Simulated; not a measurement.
Cubic perovskite PbTiO3 (cubic high-temperature phase): LDA at its full settings (plane-wave cutoff 520 eV, 8×8×8 k mesh, Fermi–Dirac smearing 0.01 eV, no spin polarisation, scalar-relativistic PAW data made under PBE) and at cheaper ones, in a cell of 5 atoms with Γ-centred meshes.

```csv
level and setting,equilibrium lattice constant a (Å),bulk modulus B0 (GPa),band gap (eV)
LDA,3.884,206,1.51
LDA (Γ point alone),…,…,…
LDA (2×2×2 k mesh),3.905,201,1.17
LDA (4×4×4 k mesh),3.885,206,1.49
```

Problem. Some entries are withheld; supply them.

Solution. 
- LDA (Γ point alone), equilibrium lattice constant a (Å): 4.055
- LDA (Γ point alone), bulk modulus B0 (GPa): 134
- LDA (Γ point alone), band gap (eV): 0.00

Largest shifts from the full settings: lattice constant a +4.40 % (LDA (Γ point alone)), against a difference of -1.17 % of the full result from the reference 3.93 Å (measured, 0 K, cubic phase extrapolated to 0 K; as tabulated in Bilc et al. (2008), arXiv:0805.0753); bulk modulus -35 % (LDA (Γ point alone)); band gap -1.51 eV (LDA (Γ point alone)).

Each row is at its own relaxed cell, so a gap follows the cell too.

Band edges were searched off the SCF mesh.

Spin–orbit coupling is included only where a level's name says +SOC; with heavier elements it mostly lowers gaps and can invert bands. A gap of zero means that the bands touch or overlap. Density-functional gaps are differences of (generalised) Kohn–Sham levels.

Caveats: the relaxation could not lower the start's symmetry, so the cell can be a saddle point above a distorted one (LDA, LDA (Γ point alone), LDA (2×2×2 k mesh), LDA (4×4×4 k mesh)). The program's density-functional and Hartree–Fock values are scalar-relativistic unless marked +SOC, with PAW data made under PBE.

Run with cheap settings on purpose, which may leave them unconverged: LDA (2×2×2 k mesh), LDA (4×4×4 k mesh), LDA (Γ point alone).
